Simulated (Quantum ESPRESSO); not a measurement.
σxx against uniaxial strain in fcc Pd (space group 225): C11 (Quantum ESPRESSO, PBE)

```
Pd
1.0
    0.00000     1.97356     1.97356
    1.94396     0.00000     1.97356
    1.94396     1.97356     0.00000
Pd
1
Direct
  0.00000   0.00000   0.00000
```

Method: PBE, GBRV 1.5 ultrasoft (PBE) pseudopotentials (plane waves; Quantum ESPRESSO). Settings: ecutwfc = 52 Ry; ecutrho = 416 Ry; occupations = smearing; smearing = fd; degauss = 0.0036749 Ry; potentials = {Pd: pd_pbe_v1.4.uspp.F.UPF}; K_POINTS = automatic 38 38 38 0 0 0; conv_thr = 1e-10 Ry; mixing_beta = 0.3. The cell above is the first row's. The rows stretch one cube axis (x) by the strain ε and hold the other two. Stress is positive in tension. In all rows the k mesh is held.

| ε (%) | σxx (GPa) |
|---|---|
| -1.5 | ? |
| -1.0 | -2.01 |
| -0.5 | -0.95 |
| 0.0 | 0.08 |
| 0.5 | 1.08 |
| 1.0 | 2.04 |
| 1.5 | 2.98 |
| 2.0 | 3.89 |

The 7 complete rows are fitted with a parabola, σxx against ε. Least squares gives σxx = 0.079 + 2.0267·ε - 0.0610·ε². Residuals (row less fit): -0.001, 0.000, 0.001, 0.003, -0.005, -0.002, 0.002; standard error 0.003 (degrees of freedom: 4). The slope at ε = 0, 2.0267 GPa per cent, gives C11 ≈ 100 × 2.0267 = 203 GPa, for the static lattice.

Problem. What does the fit predict for σxx at ε = -1.5, and how far is the calculated value from it?

Solution. σxx = 0.079 + 2.0267 × (-1.5) - 0.0610 × (-1.5)² = -3.098 GPa. The calculation gives -3.11 GPa, 0.012 GPa below the prediction (0.2 % of the range of σxx in the table). The row lies outside the fitted rows, so this is an extrapolation. From the scatter of the fitted rows alone, a prediction at this place has a standard error of 0.006 GPa, so the miss is 2.1 times that.

Carrying the step between the two nearest rows on in a straight line would have given -3.07, off by 0.04; series whose last step already gives the withheld value aren't shown. The reference cell has the volume at which an earlier scan in this program and functional put its minimum by a fit. The unstrained cell stands at a pressure of -0.08 GPa, and the constants belong to that pressure. Spin polarisation is off. Without a gap such slopes are sensitive to mesh and smearing. Cutoffs and mesh are single choices, not tested for convergence of this quantity. Series with a scatter that would blur these digits, or in which a gap closes, are not shown. Strain series were run only where this level's volume lies within 10 % of a first guess from the measured size.
